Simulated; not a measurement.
Si on the Ti site (Si_Ti) in TiSi2 (Fddd) (start: the Ti site; 48-site cell, 4×5×4 shifted sampling), charge 0. All values below come from PBE, PAW (plane waves to 420 eV).

- total energy of the defect cell: -58499.3057 eV
- total energy of the perfect cell: -60367.4025 eV
- μ(Si) in silicon, atoms added +1: -635.8098 eV
- μ(Ti) in hcp Ti, atoms added −1: -2499.6668 eV
- Δμ(Si), Si-rich: 0.000 eV
- Δμ(Ti), Si-rich: -1.676 eV

### Question
Work out the formation energy.

### Answer
E_f = E(defect) − E(perfect) − Σ n μ = 1868.097 − (1865.533) = 2.56 eV.
